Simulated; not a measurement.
A 217-atom cell of Cd interstitial in zinc-blende CdTe, charge +2, off equilibrium (a step of a relaxation). Method: PBE, PAW (plane waves to 420 eV). Γ-point k-points, no spin polarisation. The relaxation began from host sites, with small random moves. Other starts of this defect can end lower.

```
217
Lattice="19.860 0.000 0.000 0.000 0.000 -19.860 0.000 19.860 0.000" Properties=species:S:1:pos:R:3 pbc="T T T"
Cd    -0.002     0.008    -0.004
Cd     0.049     3.339    -3.291
Cd     3.367     3.326    -0.007
Cd     3.356     0.008    -3.348
Te     1.690     4.972    -1.703
Te     1.648     1.714    -4.960
Te     5.013     1.643    -1.688
Te     4.908     4.951    -4.976
Cd     0.006     6.613     0.000
Cd     0.004     9.938    -3.310
Cd     3.301     9.929    -0.002
Cd     3.360     6.646    -3.288
Te     1.663    11.581    -1.658
Te     1.663     8.280    -4.965
Te     4.964     8.273    -1.646
Te     4.968    11.588    -4.973
Cd     0.004    13.234    -0.005
Cd    -0.006    16.548    -3.303
Cd     3.317    16.545    -0.002
Cd     3.302    13.236    -3.311
Te     1.657    18.198    -1.650
Te     1.658    14.895    -4.974
Te     4.964    14.901    -1.649
Te     4.957    18.201    -4.966
Cd    -0.008     0.003    -6.622
Cd     0.007     3.316    -9.931
Cd     3.305     3.255    -6.597
Cd     3.312    -0.004    -9.922
Te     1.653     4.956    -8.277
Te     1.663     1.658   -11.583
Te     4.959     1.657    -8.269
Te     4.963     4.963   -11.594
Cd     0.009     6.622    -6.621
Cd    -0.005     9.931    -9.922
Cd     3.312     9.926    -6.628
Cd     3.316     6.614    -9.926
Te     1.647    11.585    -8.271
Te     1.659     8.276   -11.593
Te     4.959     8.277    -8.269
Te     4.960    11.593   -11.585
Cd     0.002    13.246    -6.614
Cd    -0.006    16.556    -9.929
Cd     3.302    16.547    -6.620
Cd     3.309    13.232    -9.934
Te     1.652    18.211    -8.281
Te     1.656    14.888   -11.579
Te     4.958    14.893    -8.270
Te     4.960    18.207   -11.592
Cd     0.002    -0.005   -13.247
Cd     0.004     3.318   -16.550
Cd     3.301     3.311   -13.241
Cd     3.306     0.001   -16.542
Te     1.660     4.958   -14.895
Te     1.649     1.655   -18.211
Te     4.960     1.650   -14.889
Te     4.973     4.968   -18.208
Cd    -0.007     6.623   -13.235
Cd     0.002     9.939   -16.549
Cd     3.318     9.928   -13.242
Cd     3.309     6.628   -16.547
Te     1.661    11.587   -14.889
Te     1.651     8.283   -18.204
Te     4.968     8.282   -14.900
Te     4.974    11.587   -18.205
Cd     0.005    13.241   -13.233
Cd     0.003    16.557   -16.544
Cd     3.309    16.552   -13.231
Cd     3.303    13.237   -16.554
Te     1.648    18.203   -14.900
Te     1.647    14.893   -18.208
Te     4.967    14.886   -14.894
Te     4.968    18.202   -18.213
Cd     6.619    -0.004     0.008
Cd     6.657     3.321    -3.356
Cd     9.939     3.311    -0.002
Cd     9.935     0.001    -3.317
Te     8.278     4.959    -1.661
Te     8.279     1.649    -4.959
Te    11.591     1.659    -1.649
Te    11.577     4.968    -4.962
Cd     6.612     6.618     0.002
Cd     6.624     9.938    -3.311
Cd     9.928     9.922    -0.003
Cd     9.923     6.625    -3.310
Te     8.283    11.584    -1.651
Te     8.280     8.268    -4.967
Te    11.592     8.277    -1.660
Te    11.588    11.587    -4.973
Cd     6.615    13.247     0.003
Cd     6.611    16.548    -3.312
Cd     9.937    16.547    -0.005
Cd     9.932    13.237    -3.302
Te     8.274    18.203    -1.646
Te     8.277    14.898    -4.957
Te    11.591    14.898    -1.661
Te    11.592    18.209    -4.961
Cd     6.624    -0.006    -6.615
Cd     6.626     3.307    -9.936
Cd     9.937     3.312    -6.625
Cd     9.924    -0.002    -9.924
Te     8.273     4.973    -8.273
Te     8.272     1.647   -11.588
Te    11.585     1.648    -8.281
Te    11.590     4.959   -11.581
Cd     6.618     6.626    -6.626
Cd     6.628     9.934    -9.927
Cd     9.930     9.937    -6.615
Cd     9.923     6.626    -9.931
Te     8.283    11.583    -8.278
Te     8.268     8.280   -11.582
Te    11.592     8.279    -8.272
Te    11.592    11.590   -11.582
Cd     6.627    13.240    -6.614
Cd     6.614    16.550    -9.923
Cd     9.930    16.559    -6.622
Cd     9.928    13.248    -9.933
Te     8.268    18.199    -8.273
Te     8.276    14.904   -11.585
Te    11.590    14.891    -8.268
Te    11.582    18.207   -11.593
Cd     6.627     0.004   -13.236
Cd     6.618     3.318   -16.547
Cd     9.927     3.308   -13.248
Cd     9.936     0.006   -16.548
Te     8.266     4.966   -14.897
Te     8.284     1.653   -18.206
Te    11.585     1.656   -14.886
Te    11.589     4.965   -18.197
Cd     6.619     6.624   -13.232
Cd     6.621     9.922   -16.546
Cd     9.933     9.936   -13.234
Cd     9.924     6.626   -16.551
Te     8.272    11.592   -14.900
Te     8.269     8.268   -18.205
Te    11.590     8.282   -14.892
Te    11.581    11.585   -18.197
Cd     6.613    13.244   -13.236
Cd     6.615    16.557   -16.552
Cd     9.923    16.551   -13.246
Cd     9.938    13.236   -16.547
Te     8.275    18.214   -14.897
Te     8.284    14.893   -18.203
Te    11.590    14.902   -14.894
Te    11.581    18.199   -18.200
Cd    13.246    -0.007     0.000
Cd    13.244     3.305    -3.317
Cd    16.554     3.304    -0.005
Cd    16.543    -0.001    -3.305
Te    14.902     4.971    -1.655
Te    14.899     1.647    -4.964
Te    18.206     1.648    -1.660
Te    18.204     4.971    -4.972
Cd    13.247     6.621    -0.006
Cd    13.242     9.930    -3.319
Cd    16.552     9.932     0.008
Cd    16.547     6.612    -3.309
Te    14.903    11.584    -1.652
Te    14.892     8.279    -4.973
Te    18.198     8.281    -1.654
Te    18.206    11.594    -4.967
Cd    13.244    13.238     0.008
Cd    13.234    16.545    -3.314
Cd    16.545    16.557    -0.003
Cd    16.553    13.244    -3.303
Te    14.890    18.203    -1.648
Te    14.894    14.895    -4.956
Te    18.213    14.895    -1.659
Te    18.201    18.205    -4.973
Cd    13.240     0.008    -6.616
Cd    13.234     3.309    -9.937
Cd    16.549     3.305    -6.627
Cd    16.541    -0.003    -9.931
Te    14.895     4.971    -8.269
Te    14.898     1.662   -11.580
Te    18.208     1.663    -8.276
Te    18.211     4.972   -11.584
Cd    13.236     6.612    -6.621
Cd    13.235     9.937    -9.930
Cd    16.551     9.929    -6.629
Cd    16.550     6.612    -9.935
Te    14.902    11.581    -8.280
Te    14.896     8.271   -11.593
Te    18.209     8.279    -8.282
Te    18.206    11.589   -11.593
Cd    13.243    13.247    -6.614
Cd    13.236    16.556    -9.925
Cd    16.547    16.543    -6.616
Cd    16.543    13.244    -9.927
Te    14.896    18.202    -8.284
Te    14.896    14.899   -11.593
Te    18.200    14.902    -8.277
Te    18.197    18.202   -11.588
Cd    13.247    -0.006   -13.240
Cd    13.234     3.303   -16.550
Cd    16.546     3.318   -13.240
Cd    16.552     0.009   -16.552
Te    14.898     4.964   -14.903
Te    14.901     1.661   -18.207
Te    18.203     1.654   -14.904
Te    18.201     4.959   -18.200
Cd    13.232     6.619   -13.237
Cd    13.244     9.928   -16.558
Cd    16.548     9.921   -13.242
Cd    16.553     6.626   -16.556
Te    14.900    11.583   -14.902
Te    14.903     8.276   -18.201
Te    18.207     8.266   -14.894
Te    18.211    11.591   -18.203
Cd    13.232    13.243   -13.240
Cd    13.248    16.546   -16.550
Cd    16.552    16.559   -13.241
Cd    16.544    13.234   -16.552
Te    14.899    18.213   -14.895
Te    14.892    14.894   -18.213
Te    18.203    14.886   -14.894
Te    18.206    18.201   -18.213
Cd     3.256     3.336    -3.318
```

Q: Which atoms (counted from 1) feel the largest forces, and how much energy is released by the end of this relaxation?

A: 
| atom | Fx | Fy | Fz | size (eV/Å) |
|---|---|---|---|---|
| Cd2 | -1.17 | -0.03 | -0.04 | 1.17 |
| Cd27 | 0.00 | 0.20 | -1.02 | 1.04 |
| Cd12 | -0.12 | 0.80 | -0.17 | 0.83 |
| Cd4 | -0.20 | -0.71 | 0.15 | 0.76 |
| Cd9 | -0.47 | 0.42 | 0.41 | 0.75 |
| Cd73 | 0.44 | -0.41 | 0.42 | 0.74 |
Relaxation lowers the energy by 0.87 eV.
